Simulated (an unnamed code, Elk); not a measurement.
An Elk input for a self-consistent single point of Hf2S (P6_3/mmc, 6 atoms in the cell) (DFT, LDA (PW92), all-electron FP-LAPW, Elk's shipped species files, APW+lo basis with extra local orbitals):

```
tasks
  0

tforce
  .true.

rgkmax
  8.0

gmaxvr
  18.0

lmaxapw
  10

lmaxo
  8

nxlo
  2

lorbcnd
  .true.

lradstp
  2

nrmtscf
  2.0

lmaxi
  4

swidth
  0.00183747

maxscl
  100

avec
    6.2808000859   -0.0000001191    0.0000000000
   -3.1403999398    5.4393324900    0.0000000000
    0.0000000000    0.0000000000   21.8105556366

sppath
  'species/'

atoms
  2
  'Hf.in'
  4
  0.6666666667  0.3333333333  0.8998100000    0.0 0.0 0.0
  0.3333333333  0.6666666667  0.1001900000    0.0 0.0 0.0
  0.3333333333  0.6666666667  0.3998100000    0.0 0.0 0.0
  0.6666666667  0.3333333333  0.6001900000    0.0 0.0 0.0
  'S.in'
  2
  0.0000000000  0.0000000000  0.7500000000    0.0 0.0 0.0
  0.0000000000  0.0000000000  0.2500000000    0.0 0.0 0.0

ngridk
  8 8 2
```

Task: Write the same calculation as an input for the unnamed code.

Result: One input that does it (others would too):

Unnamed-code input:
```yaml
# Hf2S
crystal:
  lattice:
    - [3.32365600, 0.00000000, 0.00000000]
    - [-1.66182800, 2.87837100, 0.00000000]
    - [0.00000000, 0.00000000, 11.54164900]
  atoms:
    - { symbol: Hf, position: [0.66666700, 0.33333300, 0.89981000] }
    - { symbol: Hf, position: [0.33333300, 0.66666700, 0.10019000] }
    - { symbol: Hf, position: [0.33333300, 0.66666700, 0.39981000] }
    - { symbol: Hf, position: [0.66666700, 0.33333300, 0.60019000] }
    - { symbol: S, position: [0.00000000, 0.00000000, 0.75000000] }
    - { symbol: S, position: [0.00000000, 0.00000000, 0.25000000] }
basis:
  ecutwfc: 420.0 eV
kpoints:
  mp_grid:
    grid: [8, 8, 2]
hamiltonian:
  xc: lda
  pseudopotentials:
    paw: { folder: ./paw }
    kind: paw
scf:
  occupations:
    method: fermi_dirac
    width: 0.05 eV
output:
  forces: true
  eigenvalues: true
  stress: true
```

Basis, cutoffs, solver keys and any potentials are the target program's own. This input uses DFT, LDA (PW92), plane waves, PAW files made with PBE. LDA parametrisations can differ slightly between programs.

The starting cell comes from a database of computed structures (which also holds hypothetical and non-ambient phases and stackings), without a prior relaxation at this level. Its lattice was rescaled by a random factor within 2.5 % of one.
